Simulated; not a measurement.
Functionals compared on H on the 1x1 (101) surface of tetragonal ZrO2 (a metastable polymorph) (cut with top plane O), one in a 2x1 cell, started at the site 'top Zr', in the program (plane waves, PAW). The structure was relaxed with PBE; the other rows are single points on it, each with its references at the same level. Cutoff 420 eV (500 eV for r2SCAN). The points keep PBE's geometry. HSE06 used the coarser mesh 2x3x1.

Host crystal: tetragonal ZrO2, with a band gap (PBE, scalar-relativistic without spin-orbit coupling).

Slab: 37 atoms, 7.6 Å thick at the start under the adsorbate (thin: gaps and levels are the slab's own); k 3x3x1, smearing 0.01 eV, dipole-corrected; 16 atoms held, the rest relaxed; symmetry of the start imposed; spin-polarised, ending with about 1.0 μB a cell; orders that need a larger cell were not tried, no spin-orbit, no U, no dispersion correction. It is one chosen start, not shown to be the lowest state of the adsorbate: the PBE adsorption energy is close to half the bond energy of H2, so H is hardly bound at this site and stays nearly a free atom with its unpaired electron. These notes are the PBE run's. r2SCAN: The program's check for a lower electronic state was not made. HSE06: The program's check for a lower electronic state was not made. Adsorption energies are against ½ H2(g). A negative adsorption energy means that the adsorbate is more stable on the surface than in its reference.

```
functional  adsorption energy (eV)  magnetic moment of the cell (μB)
----------  ----------------------  --------------------------------
PBE                           2.19                              1.00
RPBE                          2.31                              1.00
r2SCAN                           …                              1.00
HSE06                         2.26                              1.00
```

**Question.** Fill in the missing entries.

**Answer.** 
- r2SCAN, adsorption energy (eV): 2.15

The program is a first-principles code.
